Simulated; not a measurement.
Starting structure for germanium (100): free slab of 24 atomic planes, H on every dangling bond of both faces.

```yaml
crystal:
  lattice:
    - [8.14587, 0.00000, 0.00000]
    - [0.00000, 4.07294, 0.00000]
    - [0.00000, 0.00000, 52.50000]
  atoms:
    - { symbol: Ge, position: [0.15321, 0.00000, 0.18457] }
    - { symbol: Ge, position: [0.84679, 0.00000, 0.18457] }
    - { symbol: Ge, position: [0.25000, 0.50000, 0.21200] }
    - { symbol: Ge, position: [0.75000, 0.50000, 0.21200] }
    - { symbol: Ge, position: [0.50000, 0.50000, 0.23943] }
    - { symbol: Ge, position: [0.00000, 0.50000, 0.23943] }
    - { symbol: Ge, position: [0.50000, 0.00000, 0.26686] }
    - { symbol: Ge, position: [0.00000, 0.00000, 0.26686] }
    - { symbol: Ge, position: [0.75000, 0.00000, 0.29429] }
    - { symbol: Ge, position: [0.25000, 0.00000, 0.29429] }
    - { symbol: Ge, position: [0.75000, 0.50000, 0.32171] }
    - { symbol: Ge, position: [0.25000, 0.50000, 0.32171] }
    - { symbol: Ge, position: [0.00000, 0.50000, 0.34914] }
    - { symbol: Ge, position: [0.50000, 0.50000, 0.34914] }
    - { symbol: Ge, position: [0.00000, 0.00000, 0.37657] }
    - { symbol: Ge, position: [0.50000, 0.00000, 0.37657] }
    - { symbol: Ge, position: [0.25000, 0.00000, 0.40400] }
    - { symbol: Ge, position: [0.75000, 0.00000, 0.40400] }
    - { symbol: Ge, position: [0.25000, 0.50000, 0.43143] }
    - { symbol: Ge, position: [0.75000, 0.50000, 0.43143] }
    - { symbol: Ge, position: [0.50000, 0.50000, 0.45886] }
    - { symbol: Ge, position: [0.00000, 0.50000, 0.45886] }
    - { symbol: Ge, position: [0.50000, 0.00000, 0.48629] }
    - { symbol: Ge, position: [0.00000, 0.00000, 0.48629] }
    - { symbol: Ge, position: [0.75000, 0.00000, 0.51371] }
    - { symbol: Ge, position: [0.25000, 0.00000, 0.51371] }
    - { symbol: Ge, position: [0.75000, 0.50000, 0.54114] }
    - { symbol: Ge, position: [0.25000, 0.50000, 0.54114] }
    - { symbol: Ge, position: [0.00000, 0.50000, 0.56857] }
    - { symbol: Ge, position: [0.50000, 0.50000, 0.56857] }
    - { symbol: Ge, position: [0.00000, 0.00000, 0.59600] }
    - { symbol: Ge, position: [0.50000, 0.00000, 0.59600] }
    - { symbol: Ge, position: [0.25000, 0.00000, 0.62343] }
    - { symbol: Ge, position: [0.75000, 0.00000, 0.62343] }
    - { symbol: Ge, position: [0.25000, 0.50000, 0.65086] }
    - { symbol: Ge, position: [0.75000, 0.50000, 0.65086] }
    - { symbol: Ge, position: [0.50000, 0.50000, 0.67829] }
    - { symbol: Ge, position: [0.00000, 0.50000, 0.67829] }
    - { symbol: Ge, position: [0.50000, 0.00000, 0.70571] }
    - { symbol: Ge, position: [0.00000, 0.00000, 0.70571] }
    - { symbol: Ge, position: [0.75000, 0.00000, 0.73314] }
    - { symbol: Ge, position: [0.25000, 0.00000, 0.73314] }
    - { symbol: Ge, position: [0.75000, 0.50000, 0.76057] }
    - { symbol: Ge, position: [0.25000, 0.50000, 0.76057] }
    - { symbol: Ge, position: [0.00000, 0.50000, 0.78800] }
    - { symbol: Ge, position: [0.50000, 0.50000, 0.78800] }
    - { symbol: Ge, position: [0.09679, 0.00000, 0.81543] }
    - { symbol: Ge, position: [0.40321, 0.00000, 0.81543] }
    - { symbol: H, position: [0.20644, 0.00000, 0.15583] }
    - { symbol: H, position: [0.79356, 0.00000, 0.15583] }
    - { symbol: H, position: [0.04356, 0.00000, 0.84417] }
    - { symbol: H, position: [0.45644, 0.00000, 0.84417] }
```

Calculation: PBE (plane waves to 420 eV, PAW).

Slab: 52 atoms, 36.1 Å thick at the start with caps and adatoms; k 4x7x1, smearing 0.025 eV, dipole-corrected; all atoms relaxed; held to the start's symmetry, so lower structures may exist; no spin (H caps every dangling bond, so no moments are expected), no spin-orbit, no U.

Task: Which atoms move most when this structure relaxes, how far, and what energy is gained?

Result: the energy falls by 0.81 eV. Moves over a fifth of the largest (Å, atoms counted from 1):

```json
[
 {"atom": "H49", "Δx": "0.12", "Δy": "0.00", "Δz": "0.24"},
 {"atom": "H50", "Δx": "-0.12", "Δy": "0.00", "Δz": "0.24"},
 {"atom": "H51", "Δx": "-0.12", "Δy": "0.00", "Δz": "-0.24"},
 {"atom": "H52", "Δx": "0.12", "Δy": "0.00", "Δz": "-0.24"},
 {"atom": "Ge1", "Δx": "0.01", "Δy": "0.00", "Δz": "0.19"},
 {"atom": "Ge2", "Δx": "-0.01", "Δy": "0.00", "Δz": "0.19"},
 {"atom": "Ge47", "Δx": "-0.01", "Δy": "0.00", "Δz": "-0.19"},
 {"atom": "Ge48", "Δx": "0.01", "Δy": "0.00", "Δz": "-0.19"},
 {"atom": "Ge6", "Δx": "0.00", "Δy": "0.00", "Δz": "0.17"},
 {"atom": "Ge44", "Δx": "0.00", "Δy": "0.00", "Δz": "-0.17"},
 {"atom": "Ge3", "Δx": "-0.13", "Δy": "0.00", "Δz": "0.02"},
 {"atom": "Ge4", "Δx": "0.13", "Δy": "0.00", "Δz": "0.02"},
 {"atom": "Ge5", "Δx": "0.00", "Δy": "0.00", "Δz": "-0.13"},
 {"atom": "Ge43", "Δx": "0.00", "Δy": "0.00", "Δz": "0.13"},
 {"atom": "Ge45", "Δx": "0.13", "Δy": "0.00", "Δz": "-0.02"},
 {"atom": "Ge46", "Δx": "-0.13", "Δy": "0.00", "Δz": "-0.02"},
 {"atom": "Ge8", "Δx": "0.00", "Δy": "0.00", "Δz": "0.12"},
 {"atom": "Ge42", "Δx": "0.00", "Δy": "0.00", "Δz": "-0.12"},
 {"atom": "Ge7", "Δx": "0.00", "Δy": "0.00", "Δz": "-0.09"},
 {"atom": "Ge41", "Δx": "0.00", "Δy": "0.00", "Δz": "0.09"}
]
```

Path of the relaxation:

```json
[
 {"step": "1", "E − E_final (eV)": "0.811", "largest force component (eV/Å)": "1.095"},
 {"step": "2", "E − E_final (eV)": "0.156", "largest force component (eV/Å)": "0.682"},
 {"step": "3", "E − E_final (eV)": "0.008", "largest force component (eV/Å)": "0.109"},
 {"step": "4", "E − E_final (eV)": "0.001", "largest force component (eV/Å)": "0.031"},
 {"step": "5", "E − E_final (eV)": "0.000", "largest force component (eV/Å)": "0.007"}
]
```
